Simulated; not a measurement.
An input for Zr-slab on MoSe2 (a run towards one local minimum of the spacing) (MoSe2 trigonal-prismatic (1H); facing atoms over hollows or bridges; layers strained to one cell):

Input:
```yaml
crystal:
  lattice:
    - [3.28228097, 0.0, 0.0]
    - [-1.641140485, 2.842538702, 0.0]
    - [0.0, 0.0, 31.92]
  atoms:
    - { symbol: Se, position: [0.666666667, 0.333333333, 0.298263184] }
    - { symbol: Mo, position: [0.333333333, 0.666666667, 0.350471235] }
    - { symbol: Se, position: [0.666666667, 0.333333333, 0.405898471] }
    - { symbol: Zr, position: [0.333333333, 0.666666667, 0.468037323] }
    - { symbol: Zr, position: [0.666666667, 0.333333333, 0.545023551] }
    - { symbol: Zr, position: [0.333333333, 0.666666667, 0.625906418] }
    - { symbol: Zr, position: [0.666666667, 0.333333333, 0.700196818] }
  symmetry: { detect: true }
basis:
  ecutwfc: 500
  ecutrho_ratio: 4
  xc_grid: 4
kpoints:
  mp_grid: { grid: [15, 15, 1] }
hamiltonian:
  xc: r2scan
  dispersion: none
  pseudopotentials: { kind: paw }
scf:
  n_extra_bands: 20
  occupations: { method: fermi_dirac, width: 0.05 }
  convergence: { dr2_threshold: 0.000000001 }
output:
  eigenvalues: true
efield:
  axis: 3
  dipole_correction: true
```

These are r2SCAN (plane waves to 500 eV, PAW) values and carry that method's errors. Spin–orbit coupling is left out; the runs are not spin-polarised. Its k-point mesh 15×15×1, Fermi–Dirac width 0.05 eV. A dipole correction is on.

**Question.** Write the closing report of this run, without the band table and long remarks, to eight decimals at most.

**Answer.** 
```
SCF converged after 14 iterations
an eigenvalue changed by more than its tolerance at an iteration that met the thresholds in force, so the SCF went on 1 time …
Free energy (F): -32705.106087 eV
Harris-Foulkes:  -32705.106087 eV  (|F-HF|=4.73e-11)
Internal energy: -32705.052193 eV  (E = F + TS)
E sigma→0 (E₀):  -32705.079140 eV
Entropy (-TS):   -0.053894 eV (-7.699 meV/atom)
Fermi energy:    5.066665 eV
Dipole field:    D = 0.002703 V/Å  (p = 0.004448 e·Å, saw-weighted, corrected)
Work function:   Φ+ = 4.2414 eV   Φ− = 4.3276 eV
Levels:          The Fermi level and band energies are counted from a zero that moves with the ramp; work functions are not
--- Per-component energies (eV) ---
  E_band       = -2094.977507
  E_kinetic    = 2008.960937
  E_local      = -138528.742574  (includes V_loc(G=0)·N_el)
  E_nonlocal   = -725.755958
  E_hartree    = 68220.360215
  E_xc         = -996.954047
  E_vxc        = -1310.839641  (∫ρ·V_xc dr)
  E_paw        = -18952.583818  (= ΣΔE_a)
  E_vpaw       = -56.677445  (= ΣTr[D̂ρ^β])
  E_aug_tail   = -0.000370  (compensation charges beyond the density's cutoff)
  E_vtau       = 77.124118  (kinetic-family band-sum trace: ∫τ·v_τ [+ j·A + Jᵃ·Aᵃ] dr)
  E_efield     = 0.000006  (sawtooth field / dipole correction)
  E_vefield    = 0.231599  (∫n·V_field dr)
  E_ewald      = 56274.073127
  E_core_change = -4.409711  (= ΣΔE_core)
  E_smearing   = -0.053894  (= −TS)
  E_closure    = 0.000000  (closes the sum)
  Σ components = -32705.106087   (vs F -32705.106087, Δ=0.00e0)
```

Cost: roughly 80 core-seconds.
